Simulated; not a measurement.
WSi2, response to strain

Base system: WSi2 (space group I4/mmm, No. 139; a = 3.229 Å, c = 7.870 Å; relaxed with 0.1 eV smearing). Axes: x, y, z lie along a, b, c of the conventional cell.

Strains are applied to the cell and any free atomic positions relax; under biaxial strain the out-of-plane vector relaxes too; under stress the whole cell relaxes.

The values are results of PBE (PAW, no spin-orbit coupling), earlier PAW set, not measurements.

Notes on the quantities. pressure: mean of the normal stresses, compression positive; energy relative to the base: free energy F.

```json
[
 {"change": "base", "volume per atom": "13.68 Å³", "pressure": "0.0 GPa", "energy relative to the base": "0 meV/atom"},
 {"change": "biaxial strain −4.54 %, plane normal [001], relaxed out of plane", "volume per atom": "12.73 Å³", "pressure": "17.7 GPa", "energy relative to the base": "+96 meV/atom"},
 {"change": "biaxial strain −4.47 %, plane normal [001], relaxed out of plane", "volume per atom": "12.74 Å³", "pressure": "17.4 GPa", "energy relative to the base": "+93 meV/atom"},
 {"change": "isotropic strain −0.86 %", "volume per atom": "13.33 Å³", "pressure": "6.0 GPa", "energy relative to the base": "+6.4 meV/atom"},
 {"change": "isotropic strain +2.03 %", "volume per atom": "14.53 Å³", "pressure": "-11.5 GPa", "energy relative to the base": "+32 meV/atom"},
 {"change": "isotropic strain +4.34 %", "volume per atom": "15.54 Å³", "pressure": "-20.7 GPa", "energy relative to the base": "+136 meV/atom"},
 {"change": "tensor shear ε_yz = −0.18 %", "volume per atom": "13.68 Å³", "pressure": "0.0 GPa", "energy relative to the base": "+0.1 meV/atom"},
 {"change": "tensor shear ε_xy = +0.87 %", "volume per atom": "13.68 Å³", "pressure": "0.1 GPa", "energy relative to the base": "+2.6 meV/atom"},
 {"change": "uniaxial stress, 5 GPa tension along z", "volume per atom": "13.77 Å³", "pressure": "–", "energy relative to the base": "+2.3 meV/atom"},
 {"change": "uniaxial stress, 3 GPa tension along x", "volume per atom": "13.75 Å³", "pressure": "–", "energy relative to the base": "+1.1 meV/atom"}
]
```

Beyond what the load breaks, stability against distortions was not tested. The final runs are not spin-polarised.
